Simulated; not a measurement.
## 1T (CdI2-type) MgCl2

These are PBE-D4 (PAW) values and carry that method's errors.

Numerical settings: plane-wave cutoff 500 eV, 12×12×8 k mesh (along the axes of the cell as run), gaussian smearing 0.02 eV, scalar-relativistic PAW data made under PBE.

Cell (relaxed at this level):

MgCl2 is taken in the trigonal space group P-3m1 (No. 164), the CdI2 type structure, Pearson symbol hP3. Lattice parameters: a = b = 3.632 Å, c = 5.921 Å, α = β = 90.00°, γ = 120.00°. Mg on 1a is coordinated by 6 Cl at 2.508 Å (octahedral). Cl on 2d sees 3 Mg at 2.508 Å (trigonal pyramidal). (Neighbours: up to the widest gap in distance over summed covalent radii, below 1.35, at either atom; cation-cation and far metal-metal contacts left out.)

For 1T (CdI2-type) MgCl2, the band gap comes out as 5.54 eV (on the SCF k mesh).

Computed values are for the static lattice.

The program is a quantum-chemistry and plane-wave code.
